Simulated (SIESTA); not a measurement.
Input and output of a self-consistent single point for a (100) slab of ZnS (cut from a parent of space group no. 186; 16 atoms in the cell) (SIESTA).

Level of theory: SIESTA with GGA PBE, numerical atomic orbitals DZP, PseudoDojo PBE standard norm-conserving potentials (rewritten from UPF to PSML).

```xyz
16
Lattice="3.7849 0.0000 0.0000 0.0000 6.2037 0.0000 0.0000 0.0000 24.9864" Properties=species:S:1:pos:R:3 pbc="T T T"
Zn     1.3668     0.0009     7.0000
Zn     3.2592     3.1027     8.0987
Zn     3.2592     0.0009    10.2960
Zn     1.3668     3.1027    11.3946
Zn     1.3668     0.0009    13.5919
Zn     3.2592     3.1027    14.6905
Zn     3.2592     0.0009    16.8878
Zn     1.3668     3.1027    17.9864
S      1.3668     2.3255     7.0000
S      3.2592     5.4273     8.0987
S      3.2592     2.3255    10.2960
S      1.3668     5.4273    11.3946
S      1.3668     2.3255    13.5919
S      3.2592     5.4273    14.6905
S      3.2592     2.3255    16.8878
S      1.3668     5.4273    17.9864
```

Reference input (self-consistent single point, DFT, GGA PBE, numerical atomic orbitals DZP, PseudoDojo PBE standard norm-conserving potentials (rewritten from UPF to PSML)): XC.functional = GGA; XC.authors = PBE; potentials = PseudoDojo PBE standard; PAO.BasisSize = DZP; PAO.EnergyShift = 0.01 Ry; MeshCutoff = 400 Ry; kgrid.MonkhorstPack = 5 3 1; OccupationFunction = FD; ElectronicTemperature = 100 meV; MaxSCFIterations = 150; SCF.Mixer.Method = Pulay; SCF.Mixer.Weight = 0.2. This run's input differs from it in these lines:

```diff
@@ -40,2 +40,3 @@
 PAO.EnergyShift              0.01 Ry
+PAO.Polarization.NonPerturbative true
 MeshCutoff                   400 Ry
```

Log, with long lists cut:

```
        iscf     Eharris(eV)        E_KS(eV)     FreeEng(eV)     dDmax    Ef(eV) dHmax(eV)
   scf:    1   -47366.957055   -47712.218282   -47712.268312  1.327051  0.287798 42.387672
   scf:    2   -47978.820659   -47880.029223   -47880.029226  0.861040 -1.969625 12.927438
   scf:    3   -47897.061197   -47889.977340   -47889.977348  0.171382 -2.145777  4.817740
   scf:    4   -47892.395457   -47891.419619   -47891.419642  0.075826 -2.282062  1.774363
   scf:    5   -47891.628730   -47891.552505   -47891.552540  0.029997 -2.400624  0.456940
   scf:    6   -47891.570313   -47891.565220   -47891.565262  0.064172 -2.607041  0.188738
   [... lines left out ...]
   scf:    9   -47891.568842   -47891.568766   -47891.568811  0.002505 -2.619747  0.003284
   scf:   10   -47891.568773   -47891.568770   -47891.568815  0.000251 -2.620215  0.002572
   scf:   11   -47891.568771   -47891.568771   -47891.568815  0.000104 -2.620672  0.000833
   scf:   12   -47891.568772   -47891.568771   -47891.568816  0.000095 -2.620579  0.000217
   scf:   13   -47891.568771   -47891.568771   -47891.568816  0.000013 -2.620573  0.000112
   scf:   14   -47891.568771   -47891.568771   -47891.568816  0.000010 -2.620607  0.000055
   scf:   15   -47891.568771   -47891.568771   -47891.568816  0.000009 -2.620629  0.000018
SCF Convergence by DM+H criterion
max |DM_out - DM_in|         :     0.0000090257
max |H_out - H_in|      (eV) :     0.0000175917
SCF cycle converged after 15 iterations

Using DM_out to compute the final energy and forces

siesta: E_KS(eV) =           -47891.5688

siesta: E_KS - E_eggbox =    -47891.5688

siesta: Atomic forces (eV/Ang):
     1   -0.000393    1.061075    1.292175
     2    0.000769   -0.713361   -0.210752
     3   -0.000119    0.245816    0.250194
     4   -0.001072   -0.112295   -0.088384
     5   -0.001114   -0.112317    0.088332
     6   -0.000066    0.245936   -0.250226
     7    0.000748   -0.713254    0.210418
     8   -0.000393    1.061250   -1.291825
     9   -0.000349   -0.266372   -0.740872
    10   -0.000728   -0.305400   -0.964601
    11    0.000878    0.062547    0.256485
   [... lines left out ...]
siesta: FreeEng =    -47891.568816
   [... lines left out ...]

siesta: Cell volume =        586.682567 Ang**3

siesta: Pressure (static):
siesta:                Solid            Molecule  Units
siesta:           0.00002882          0.00002689  Ry/Bohr**3
siesta:           0.00264602          0.00246859  eV/Ang**3
siesta:           4.23938654          3.95511192  kBar

siesta: Electric dipole (a.u.)  =    0.000000    0.000000    0.000014
siesta: Electric dipole (Debye) =    0.000000    0.000000    0.000037
```

The run converged in 15 iterations. Against the reference run the free energy drops by 71.2 meV/atom, the largest force goes from 1.695 to 1.672 eV/Å and the gap on the mesh moves little (1.888 to 1.891 eV).

The starting cell comes from a database of computed structures (which also holds hypothetical and non-ambient phases and stackings), without a prior relaxation at this level. The slab is cut from that crystal, and its faces are unrelaxed. Its lattice was rescaled in the plane by a random factor within 2.5 % of one. Spin polarisation is off, though cut faces can carry moments; a gap of a slab can lie between surface states. Values carry the incompleteness of an atom-centred basis. Forces in this geometry exceed 1 eV/Å.

Cost on one core of a shared machine: roughly 30 s.
